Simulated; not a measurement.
## The (100) surface of rock-salt HfC in its 1x1 cell (cut with top plane C + Hf, bottom plane C + Hf), outermost plane spacing 2.33 Å in the ideal cut

The numbers are results of r2SCAN, at the PBE geometry (plane waves to 500 eV, PAW), not measurements.

Set-up: 12 atoms, C6Hf6, 11.6 Å thick at the start; mesh 11x11x1; 0.1 eV smearing; dipole correction on; single point; on the structure that PBE left under its start's symmetry; no spin, no spin-orbit, no U.

```
Quantity                                                       Value
-----------------------------------  -------------------------------
surface energy (mean of both faces)                        1.87 J/m²
work function of the top face                                4.15 eV
cost                                 around 2.0 core-minutes (rough)
```
